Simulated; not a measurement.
The reference is InP in the zinc blende structure (space group F-43m, No. 216; a = 5.907 Å). Axes: x, y, z lie along the cube axes.

Method: plane-wave PAW DFT at the r2SCAN level (unnamed code 500 eV), no spin-orbit coupling.

One thing is altered: tensile biaxial strain of 1.00 % in the plane normal to [001], as in epitaxy on a mismatched substrate; the out-of-plane cell vector and the atoms relax.

Task: How does this affect the out-of-plane strain and hole mass?

Result: The out-of-plane strain is -1.10 %; the hole mass is 0.067 mₑ out of plane, 0.43 mₑ in plane (at Γ).

The levels and masses belong to the bands next to the band gap. Masses are band curvatures over ±0.01 Å⁻¹ around the edge. Whether these cells are dynamically stable was not tested.
